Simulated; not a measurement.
A periodic model of molten Si26O36C8: The frame is taken from the liquid, at a set temperature of 3300 K (mean kinetic temperature of the stretch 3236 K), run with the CHGNet potential and a short-range wall. O atoms were pushed apart under 1.9 Å during the dynamics, to hinder bonds among them. The volume is set by the preparation, not predicted. It is a model cell: composition and starting density were chosen by hand, and all elements were melted together. Levels lie close to the Fermi energy in this frame, and no moments were tried. The stretch lasted under a few ps.

```yaml
crystal:
  lattice:
    - [10.26784, 0.00000, 0.00000]
    - [0.00000, 10.26784, 0.00000]
    - [0.00000, 0.00000, 10.26784]
  atoms:
    - { symbol: Si, position: [0.68596, 0.70855, 0.05024] }
    - { symbol: Si, position: [0.01814, 0.55018, 0.31278] }
    - { symbol: Si, position: [0.33925, 0.49545, 0.59805] }
    - { symbol: Si, position: [0.26783, 0.08511, 0.73171] }
    - { symbol: Si, position: [0.13739, 0.86953, 0.83643] }
    - { symbol: Si, position: [0.58521, 0.03500, 0.64467] }
    - { symbol: Si, position: [0.31592, 0.06277, 0.15862] }
    - { symbol: Si, position: [0.98023, 0.16957, 0.77609] }
    - { symbol: Si, position: [0.52357, 0.27807, 0.36025] }
    - { symbol: Si, position: [0.68655, 0.65510, 0.51092] }
    - { symbol: Si, position: [0.89366, 0.50797, 0.70649] }
    - { symbol: Si, position: [0.88881, 0.34688, 0.33022] }
    - { symbol: Si, position: [0.36589, 0.58292, 0.90353] }
    - { symbol: Si, position: [0.07926, 0.50426, 0.85181] }
    - { symbol: Si, position: [0.65538, 0.48552, 0.90543] }
    - { symbol: Si, position: [0.47757, 0.84552, 0.47991] }
    - { symbol: Si, position: [0.61416, 0.00197, 0.14567] }
    - { symbol: Si, position: [0.90943, 0.77258, 0.32370] }
    - { symbol: Si, position: [0.75343, 0.09741, 0.44583] }
    - { symbol: Si, position: [0.89499, 0.50953, 0.12016] }
    - { symbol: Si, position: [0.87871, 0.92426, 0.91736] }
    - { symbol: Si, position: [0.38423, 0.94130, 0.98330] }
    - { symbol: Si, position: [0.50229, 0.69429, 0.74436] }
    - { symbol: Si, position: [0.50429, 0.60673, 0.28218] }
    - { symbol: Si, position: [0.65397, 0.42206, 0.52068] }
    - { symbol: Si, position: [0.47250, 0.27176, 0.74145] }
    - { symbol: O, position: [0.63901, 0.68532, 0.67424] }
    - { symbol: O, position: [0.94808, 0.05312, 0.13928] }
    - { symbol: O, position: [0.52620, 0.44938, 0.10568] }
    - { symbol: O, position: [0.84337, 0.76742, 0.46123] }
    - { symbol: O, position: [0.50117, 0.37583, 0.85466] }
    - { symbol: O, position: [0.74155, 0.49538, 0.76688] }
    - { symbol: O, position: [0.97124, 0.35865, 0.65115] }
    - { symbol: O, position: [0.99375, 0.62193, 0.77193] }
    - { symbol: O, position: [0.66268, 0.66461, 0.34825] }
    - { symbol: O, position: [0.28776, 0.45788, 0.90081] }
    - { symbol: O, position: [0.11823, 0.13195, 0.82192] }
    - { symbol: O, position: [0.40607, 0.81134, 0.89300] }
    - { symbol: O, position: [0.00817, 0.49027, 0.99988] }
    - { symbol: O, position: [0.34912, 0.07960, 0.91423] }
    - { symbol: O, position: [0.66971, 0.33526, 0.35457] }
    - { symbol: O, position: [0.96945, 0.87350, 0.80700] }
    - { symbol: O, position: [0.86612, 0.20407, 0.42078] }
    - { symbol: O, position: [0.13026, 0.10176, 0.38877] }
    - { symbol: O, position: [0.03306, 0.38664, 0.33887] }
    - { symbol: O, position: [0.64794, 0.80609, 0.15684] }
    - { symbol: O, position: [0.74074, 0.98590, 0.58341] }
    - { symbol: O, position: [0.52006, 0.88495, 0.64888] }
    - { symbol: O, position: [0.58891, 0.15665, 0.53009] }
    - { symbol: O, position: [0.84548, 0.38374, 0.17651] }
    - { symbol: O, position: [0.17492, 0.70607, 0.54745] }
    - { symbol: O, position: [0.78833, 0.81121, 0.96491] }
    - { symbol: O, position: [0.31879, 0.61872, 0.35862] }
    - { symbol: O, position: [0.50426, 0.50585, 0.52446] }
    - { symbol: O, position: [0.16029, 0.57675, 0.23638] }
    - { symbol: O, position: [0.82685, 0.53055, 0.55130] }
    - { symbol: O, position: [0.32126, 0.22992, 0.72132] }
    - { symbol: O, position: [0.56027, 0.12117, 0.79346] }
    - { symbol: O, position: [0.33861, 0.89279, 0.12949] }
    - { symbol: O, position: [0.90520, 0.07697, 0.91996] }
    - { symbol: O, position: [0.76223, 0.56523, 0.04525] }
    - { symbol: O, position: [0.68083, 0.01902, 0.31910] }
    - { symbol: C, position: [0.21142, 0.07654, 0.31255] }
    - { symbol: C, position: [0.30234, 0.70429, 0.56871] }
    - { symbol: C, position: [0.33351, 0.60555, 0.71585] }
    - { symbol: C, position: [0.92998, 0.95495, 0.20046] }
    - { symbol: C, position: [0.96040, 0.34007, 0.76811] }
    - { symbol: C, position: [0.27153, 0.60279, 0.24769] }
    - { symbol: C, position: [0.55289, 0.62061, 0.94887] }
    - { symbol: C, position: [0.47912, 0.56800, 0.05274] }
```

Calculation: PBE, scalar-relativistic without spin-orbit coupling (plane waves to 420 eV, PAW). Sampling: the zone centre alone; Fermi-Dirac width 0.1 eV; no spin polarisation. One k-point is coarse where levels lie close to the Fermi energy, as here: forces can move by some tenths of an eV/Å on a denser mesh.

**Question.** What static pressure (without the ions' kinetic part) does the frame have on this sampling and cutoff?

**Answer.** 2.66 GPa

**Question.** Which atoms bear the largest forces, and how large is the r.m.s. force component?

**Answer.** O33 (9.98 eV/Å along [0.01, 0.26, -0.97]), C67 (8.35 eV/Å along [0.07, 0.31, 0.95]), C65 (7.88 eV/Å along [0.41, 0.78, 0.47]), O50 (7.57 eV/Å along [-0.30, -0.90, 0.30]), Si20 (7.07 eV/Å along [0.67, 0.65, -0.37]), O55 (6.39 eV/Å along [-0.90, -0.20, -0.39]), Si3 (5.96 eV/Å along [0.18, -0.70, -0.69]), C68 (5.65 eV/Å along [0.97, 0.23, -0.03]). The r.m.s. component is 2.19 eV/Å.
